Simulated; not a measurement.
3C silicon carbide, cell Si32C32, at 300 K and a fixed volume of 10.50 Å³/atom (total pressure 1.3 GPa in the classical run, on this k-sampling). Computed with PBE (plane waves, PAW). k-points: Γ only. The nuclei were sampled twice by Langevin dynamics: as classical particles (1.8 ps), and as quantum particles by path-integral MD with a ring of 7 beads (1.1 ps). The classical run's thermal shifts were scaled from its mean of 299 K to the target. k_BT = 25.9 meV.

Q: Are classical nuclei good enough here for the energy, the pressure and the atoms' spread?

A: The quantum kinetic energy is 1.62 times 3k_BT/2; the total energy differs by +48 ± 1 meV/atom and the pressure by +0.83 ± 0.03 GPa. U_iso of C goes from 0.0018 Å² to 0.0027 Å²; U_iso of Si goes from 0.0017 Å² to 0.0021 Å². Classical nuclei miss much here.
